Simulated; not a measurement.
# WS2 under a change: S → P

The reference is WS$_{2}$ (space group R3m, No. 160; a = 3.1576 Å, c = 18.1256 Å (hexagonal axes); layered, stacked along the Cartesian z axis).

The change: full substitution S → P; the structure is relaxed again.

All numbers come from PBE-D3(BJ) (plane waves to 420 eV, PAW, no SOC), earlier PAW set. Settings: 18×18×18 k-points, 0.05 eV Fermi–Dirac smearing, for the changed cell.

The volume per atom decreases by 2.87 Å³ (17.39 Å³ → 14.52 Å³) and the density goes up by 1.48 g/cm³ to 9.37 g/cm³. The lattice parameter a falls by 0.1013 Å (3.158 Å → 3.056 Å) and the c/a ratio decreases by 0.454 (5.740 → 5.286). The space group stays R3m (No. 160) and the band gap changes from 0.91 eV to zero.

With W present, leaving out spin-orbit coupling can change the band edges. Stability against distortions was not tested. As relaxed here, WP2 is a hypothetical phase, not in the database extracts checked. The final runs are not spin-polarised.

The program is a code for electronic structure.
